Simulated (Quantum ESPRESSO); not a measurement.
## Short convergence ladders for GeTe (R3m, 2 atoms in the cell)

```xyz
2
Lattice="2.1008 -1.2129 3.6901 0.0000 2.4258 3.6901 -2.1008 -1.2129 3.6901" Properties=species:S:1:pos:R:3 pbc="T T T"
Ge     0.0000     0.0000    11.0342
Te     0.0000     0.0000     5.8537
```

Base method: PBE, SSSP 1.1.2 efficiency (PBE) pseudopotentials (plane waves; Quantum ESPRESSO).

Base settings: ecutwfc = 50 Ry; ecutrho = 400 Ry; occupations = fixed; potentials = {Ge: ge_pbe_v1.4.uspp.F.UPF, Te: Te_pbe_v1.uspp.F.UPF}; K_POINTS = automatic 3 3 3 0 0 0; nbnd = 14; conv_thr = 1e-11 Ry; mixing_beta = 0.7.

The count of work is k-points × plane waves × bands × iterations; it is no time. Core times come from one kind of shared machine, to one figure; runs under 30 s give none.

**The cutoff for other potential files**

Level: DFT, PBE, plane waves, PSlibrary ultrasoft (PBE, semicore) pseudopotentials.

In this ladder: nbnd = 19; pseudopotentials = {Ge: Ge.pbe-dn-rrkjus_psl.1.0.0.UPF, Te: Te.pbe-dn-rrkjus_psl.1.0.0.UPF}. Moved along: ecutrho.

The second cell is the first with its lattice scaled by 0.98.

The mesh stays at the base's, so the ladder's end is converged at best in this setting alone.

Only quantities that move along the ladder and can be compared are tabulated; the gap is left out on so coarse a mesh.

| ecutwfc | free energy less the last step's (meV/atom) | energy of the compressed cell less the first (meV/atom) | pressure (GPa) | largest difference of a force vector from the last step's (eV/Å) | count of work / last | core time / last (rough) |
|---|---|---|---|---|---|---|
| 43 Ry | 168.15 | 26.83 | -1.63 | 0.054 | 0.11 | – |
| 52 Ry | 106.88 | 24.43 | -0.67 | 0.025 | 0.16 | – |
| 66 Ry | 22.78 | 20.42 | -0.33 | 0.002 | 0.19 | – |
| 81 Ry | 11.30 | 20.26 | 0.26 | 0.001 | 0.30 | 0.2 |
| 95 Ry | 5.74 | 20.10 | 0.15 | 0.000 | 0.30 | 0.3 |
| 114 Ry | 2.05 | 20.07 | 0.28 | 0.000 | 0.36 | 0.4 |
| 142 Ry | 0.74 | 20.05 | 0.27 | 0.000 | 0.60 | 0.6 |
| 190 Ry | 0.00 | 20.04 | 0.29 | 0.000 | 1.0 | 1 |

Coarsest ecutwfc that holds the free energy within 5 meV/atom of the last step, with all finer ones: 114 Ry, at 0.36 of the last step's count of work and about 0.4 of the last step's time; the step before is off by 5.7 meV/atom.

Coarsest ecutwfc that holds the forces within 0.02 eV/Å of the last step, with all finer ones: 66 Ry, at 0.19 of the last step's count of work; the step before is off by 0.025 eV/Å.

Coarsest ecutwfc that holds the pressure within 0.1 GPa of the last step, with all finer ones: 114 Ry, at 0.36 of the last step's count of work and about 0.4 of the last step's time; the step before is off by 0.14 GPa.

The energy difference between the two cells stays within 1 meV/atom of the last step's from 66 Ry on, the total only from 142 Ry on: much of the error is common to both cells and cancels.

At the lowest cutoff the pressure lies 1.9 GPa under the last step's, the usual sign of Pulay stress in an incomplete plane-wave basis.

**The relaxed cell against the cutoff**

On GeTe (R3m, 2 atoms in the cell): atoms on their sites.

In this ladder: calculation = vc-relax; tprnfor = default; tstress = default. Moved along: ecutrho.

The mesh stays at the base's, so the ladder's end is converged at best in this setting alone.

Only quantities that move along the ladder and can be compared are tabulated; the gap is left out on so coarse a mesh.

| ecutwfc | relaxed volume (Å³/atom) | relaxation steps | core time / last (rough) |
|---|---|---|---|
| 25 Ry | 23.409 | 9 | 0.2 |
| 30 Ry | 26.462 | 6 | 0.2 |
| 35 Ry | 28.252 | 8 | 0.2 |
| 42 Ry | 28.607 | 8 | 0.4 |
| 50 Ry | 28.624 | 7 | 0.4 |
| 60 Ry | 28.652 | 7 | 0.6 |
| 75 Ry | 28.650 | 7 | 0.8 |
| 100 Ry | 28.571 | 8 | 1 |

Coarsest ecutwfc that holds the relaxed volume within 0.143 Å³/atom: not settled: the last two steps still differ by 0.079 Å³/atom, over half the tolerance, so the ladder does not show it.

At the lowest cutoff the cell relaxes to a volume 18 % smaller than at the highest.

On the base run: the starting cell comes from a database of computed structures (which also holds hypothetical and non-ambient phases and stackings), without a prior relaxation at this level. Its lattice was rescaled by up to half a per cent. One atom was moved a little off its site on purpose.
